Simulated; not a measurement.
Al_Ru in RuAl (Pm-3m) (start: the Ru site; 54-site cell, 4×4×4 shifted sampling), Al-rich (Δμ(Al) = -0.84 eV, Δμ(Ru) = -0.44 eV, bounded by Al3Ru2 (I4/mmm); only phases computed here count, gases as isolated molecules at 0 K). These are PBE, PAW (plane waves to 420 eV) values and carry that method's errors. In charge state 0 (not spin-polarised) the formation energy is 0.55 eV. The crystal has 3.69 × 10^22 Ru sites per cm³.

Estimate the equilibrium concentration at 900 K in the dilute limit, leaving out vibrational entropy and degeneracy.

kT = 0.0776 eV; c = N exp(−E_f / kT) = 3.69 × 10^22 × exp(−7.1) ≈ 3 × 10^19 cm^-3. An error of 0.2 eV in E_f moves this by a factor of 13.
